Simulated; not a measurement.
**What uniaxial strain ε_xx = −2.00 % does to HfS2**

The parent structure is HfS₂ in the CdI2 type structure (space group P-3m1, No. 164; a = 3.547 Å, c = 5.577 Å as relaxed with PBEsol-D3(BJ), both shorter than measured; layered, stacked along the Cartesian z axis). Axes: x lies along a and z along c of the hexagonal cell.

Modification: the cell is compressed by 2.00 % along x with no lateral relaxation; the atoms relax in the strained cell.

Computed with PBEsol-D3(BJ) (PAW; 420 eV plane waves; scalar-relativistic without spin-orbit coupling). Γ-centred 11×11×6 mesh, Fermi–Dirac width 0.05 eV.

The volume per atom decreases by 0.41 Å³, from 20.26 Å³ to 19.85 Å³ and the shortest interatomic distance shrinks by 0.012 Å (2.516 Å → 2.504 Å). The energy rises by 4.1 meV/atom and the pressure (mean of the normal stresses, compression positive) goes up by 1.34 GPa (0.01 GPa → 1.35 GPa). The band gap falls by 0.153 eV, from 0.45 eV to 0.29 eV and the gap character is indirect, Γ → M₂. The smallest direct gap decreases by 0.13 eV, from 1.50 eV to 1.37 eV and the valence-band top at Γ (three highest levels, from the VBM) changes from 0.00, -0.29, -0.29 eV to 0.00, -0.16, -0.30 eV. The largest internal atomic displacement comes out as 0.019 Å and the stress (xx, yy, zz, yz, xz, xy; compression positive) is (3.26, 0.56, 0.22, 0.11, 0.00, 0.00) GPa.

Spin-orbit coupling, missing from the scalar runs, can matter with Hf. Whether these cells are dynamically stable was not tested. A zero or small gap of HfS2 under uniaxial strain ε_xx = −2.00 % can be the functional's error rather than a property of the material. k-point labels follow each cell's own Brillouin zone.
